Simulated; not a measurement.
rock-salt TiN: the defect Si interstitial

Level of theory: PBE, PAW (plane waves to 420 eV). Cell and caveats: 64-site cell; 4×4×4 shifted k-points; start: void with 4N4Ti nearest; no Hubbard U; energies good to tenths of an eV; the relaxation kept the symmetry of the starting site; relaxed from one start, so a lower configuration may exist.

Neighbours after relaxation, in Å: of the Si atom: N 1.72, N 1.72, N 1.72, N 1.72.

Formation energies E_f are those of the neutral cell. Chemical conditions: N-rich (Δμ(Si) = -2.47 eV, bounded by beta Si3N4; only phases computed here count, gases as isolated molecules at 0 K); Ti-rich (Δμ(Si) = -2.07 eV, bounded by Ti5Si3 (P6_3/mcm); only phases computed here count, gases as isolated molecules at 0 K). Reference phases: Si: silicon.

The name describes the start; the neighbours show where the atoms ended.

```tsv
charge	moment (μB)	point group	largest move off a lattice site (Å)	E_f, N-rich (eV)	E_f, Ti-rich (eV)
0	not spin-polarised	Td	0.45	10.37	9.96
```

Point groups are those of the whole cell at tolerances of 0.03 and 0.1 Å ("near" where only the looser one holds); none is given for unsettled states.
